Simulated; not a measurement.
**TiSi2 under a change: Si → Pd**

The parent structure is TiSi₂ (space group Fddd, No. 70; a = 4.780 Å, b = 8.232 Å, c = 8.522 Å).

The change: every Si is replaced by Pd; the structure is relaxed again.

All numbers come from r2SCAN (PAW; 500 eV plane waves; no SOC), earlier PAW set. Γ-centred 12×12×12 mesh, Fermi–Dirac width 0.05 eV, for the changed cell.

```tsv
quantity	base	changed	shift
space group	Fddd (No. 70)	Fddd (No. 70)	–
shortest interatomic distance	252.0 pm	266.6 pm	+14.65 pm
band gap	zero	zero	–
```

Final structure:

```
TiPd2
1.0
    0.00000     4.07680     4.55364
    2.44836     0.00000     4.55364
    2.44836     4.07680     0.00000
Pd Ti
4 2
Cartesian
  2.44836   5.46291   4.55364
  2.44836   2.69070   4.55364
  3.67255   4.72910   6.83045
  3.67255   7.50131   6.83045
  0.00000   0.00000   0.00000
  1.22418   2.03840   2.27682
```

Cost of the whole job for the changed cell (relaxation, final SCF and bands): roughly 20 core-minutes.

Stability against distortions was not tested. As relaxed here, TiPd2 is a hypothetical phase, not in the database extracts checked. All final runs are without spin polarisation.
